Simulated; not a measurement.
## How the smallest direct gap on the k points sampled of ZrO₂ (P4₂/nmc, No. 137; high-temperature phase) moves with the method

No measured value is used here.

```csv
level (code),value (eV),cell (Å³/atom)
LDA,4.03,11.16
PBE+SOC,4.12,11.16
PBEsol+SOC,4.06,11.16
PBE-D3(BJ),4.16,11.29
r²SCAN+SOC,4.67,11.16
r²SCAN+rVV10,4.71,11.20
```

Computed values are for a static lattice. Spin–orbit coupling is included only where a level's name says +SOC; with heavier elements it mostly lowers gaps and can invert bands.  Values are at the measured cell; PBE-D3(BJ) at the level's own relaxed cell; r²SCAN+rVV10 at the level's own equilibrium cell. Cutoffs differ between the levels. The program's density-functional and Hartree–Fock values are scalar-relativistic unless marked +SOC, with PAW data made under PBE.

The program is a quantum-chemistry and plane-wave code.
